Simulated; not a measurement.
Start of a relaxation of (Au,Pt) alloy cell AuPt7 (face-centred cubic start), prepared with a machine-learned potential:

```
CELL_PARAMETERS angstrom
      4.00221     4.00221     4.00213
      4.00058    -4.00058     4.00213
      4.00058    -4.00058    -4.00213
ATOMIC_POSITIONS crystal
  Pt 0.00470 0.74289 0.75711
  Pt 0.25427 0.99811 0.75238
  Pt 0.00438 0.49781 0.50219
  Pt 0.49562 0.25219 0.74781
  Pt 0.25427 0.74762 0.50189
  Pt 0.75000 0.50181 0.75181
  Pt 0.00470 0.25241 0.24759
  Pt 0.49530 0.99759 0.50241
  Pt 0.24573 0.50238 0.24811
  Au 0.75000 0.25071 0.50071
  Pt 0.49562 0.75219 0.24781
  Pt 0.00438 0.99781 0.00219
  Pt 0.24573 0.25189 0.99762
  Au 0.75000 0.99929 0.24929
  Pt 0.49530 0.50711 0.99289
  Pt 0.75000 0.74819 0.99819
```

All values below come from r2SCAN (plane waves to 500 eV, PAW). Scalar-relativistic, without spin–orbit coupling. Its k-point mesh 6×6×6, Fermi–Dirac width 0.05 eV.

Held fixed: nothing of the cell; free forces relaxed under 0.03 eV/Å.

Task: What does it relax into, and how much energy is released?

Result: The energy falls by 0.175 eV, and the end has space group Fmmm, which the start had and the run cannot lower.

```
CELL_PARAMETERS angstrom
      3.96717     3.96717     3.95957
      3.96014    -3.96014     3.95957
      3.96014    -3.96014    -3.95957
ATOMIC_POSITIONS crystal
  Pt 0.00316 0.74342 0.75658
  Pt 0.25143 0.99934 0.75078
  Pt 0.00301 0.49850 0.50150
  Pt 0.49699 0.25150 0.74850
  Pt 0.25143 0.74922 0.50066
  Pt 0.75000 0.50005 0.75005
  Pt 0.00316 0.25342 0.24658
  Pt 0.49684 0.99658 0.50342
  Pt 0.24857 0.50078 0.24934
  Au 0.75000 0.24981 0.49981
  Pt 0.49699 0.75150 0.24850
  Pt 0.00301 0.99850 0.00150
  Pt 0.24857 0.25066 0.99922
  Au 0.75000 0.00019 0.25019
  Pt 0.49684 0.50658 0.99342
  Pt 0.75000 0.74995 0.99995
```
